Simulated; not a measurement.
CaSe (Fm-3m): ε∞ = 6.022, static ε₀ = 11.76, effective LO energy 33.2 meV, hole mass 0.601 mₑ (band masses from PBEsol with spin-orbit coupling, rigid bands run with cell and atoms relaxed with PBEsol; dielectric constants and zone-centre modes from LDA on its own relaxed cell).

Problem. Work out the Fröhlich coupling α = (1/ε∞ − 1/ε₀) √(m Ry/ħω_LO) and what it means for transport at 300 K.

Solution. 1/ε∞ − 1/ε₀ = 0.0810 and √(m × 13.606 eV/ħω) = 15.7, so α = 1.27; in weak coupling the polaron mass is about m(1 + α/6). By Feynman's variational polaron with Hellwarth and Biaggio's mobility, the polar-phonon-limited mobility is 38 cm²/(V·s) at 300 K (61 at 200 K, 30 at 400 K).

Model: isotropic Fröhlich coupling of one parabolic band to one effective longitudinal optical (LO) phonon, from the dielectric constants and phonon modes at the zone centre, chosen so that α equals the sum over the polar modes. Acoustic, nonpolar, intervalley and impurity scattering are left out, and they lower the mobility further; with several valleys or bands the averaged mass is a rough stand-in. Semilocal functionals tend to overestimate ε∞, which makes α low and the mobility high.

Formula and space group known from diffraction (Crystallography Open Database), not checked to be the room-temperature form: CaSe (Fm-3m).
